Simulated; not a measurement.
The parent structure is Ga2O3 in the corundum structure (space group R-3c, No. 167; a = 5.058 Å, c = 13.624 Å (hexagonal axes)).

The values are results of PBE, PAW, 420 eV (no SOC), earlier PAW set, not measurements.

Base values:

* **Electron mass**: 0.21 mₑ (at Γ)
* **Shortest interatomic distance**: 1.952 Å
* **Density**: 6.19 g/cm³
* **Width of the top valence band**: 0.43 eV

It is then changed as follows: In takes the place of Ga on all its sites, then cell and atoms are relaxed.

Tabulated Pauling electronegativity and covalent radius: Ga 1.81, 1.22 Å; In 1.78, 1.42 Å.

Problem. What does the calculation give for the electron mass, shortest interatomic distance, density and width of the top valence band after the change?

Solution. The electron mass becomes 0.14 mₑ (at Γ) (base: 0.21 mₑ (at Γ)); the shortest interatomic distance rises by 0.204 Å (1.952 Å → 2.156 Å); the density increases by 0.777 g/cm³ (6.19 g/cm³ → 6.96 g/cm³); the width of the top valence band drops by 0.217 eV, from 0.43 eV to 0.22 eV.

The levels and masses belong to the bands next to the band gap. Effective masses come from finite differences of ±0.01 Å⁻¹. No phonon test of stability was made.
